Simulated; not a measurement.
Strongest site found for several adsorbates on hexagonal WC (0001) (W on top).

Host crystal: hexagonal WC, a metal or without a clear band gap (PBE).

Calculation: PBE (plane waves to 420 eV, PAW).

Counted are starts at which the adsorbate stayed whole and on top. Thin slabs; no dispersion, zero-point or thermal terms; negative values mean binding.

```tsv
adsorbate, area an adsorbate	reference	bonded to	E_ads (eV)	shortest bond to the host (Å)
Al, 15 Å²	an atom of fcc Al	3 W	[?]	2.69
F, 7 Å²	½ F2(g)	3 W	[?]	2.28
Mg, 30 Å²	an atom of hcp Mg	3 W	[?]	2.91
I, 7 Å²	½ I2(g)	W	[?]	2.82
```

Question: Some entries are withheld; supply them.

Answer: 
- Al, 15 Å², E_ads (eV): -0.41
- F, 7 Å², E_ads (eV): -3.50
- Mg, 30 Å², E_ads (eV): 0.04
- I, 7 Å², E_ads (eV): 0.53
